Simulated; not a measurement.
GaS (P6₃/mmc, No. 194, 8 atoms in the cell; start mp-556742): smallest direct gap on the k points sampled by level of theory

No measured value is used here. In this layered cell the Ga atoms of neighbouring layers lie directly above one another. It is a different stacking from that of the common β-GaS, which has the same space group.

```csv
level (code),value (eV)
dielectric-dependent PBEsol hybrid,?
HSE06,3.04
PBE0,3.71
```

### Question
Complete the blanks.

### Answer

- dielectric-dependent PBEsol hybrid, value (eV): 2.99

At these levels the smallest gap is indirect and lower: dielectric-dependent PBEsol hybrid 2.79, HSE06 2.70, PBE0 3.40 eV. Computed values are for a static lattice. Spin–orbit coupling is included only where a level's name says +SOC; with heavier elements it mostly lowers gaps and can invert bands.  The dielectric-dependent PBEsol hybrid took an exact-exchange fraction of 0.162 (1/ε∞ as computed). Values are at the PBEsol cell. The program's density-functional and Hartree–Fock values are scalar-relativistic unless marked +SOC, with PAW data made under PBE.

A start named mp-… is a Materials Project structure, which need not be a measured phase.
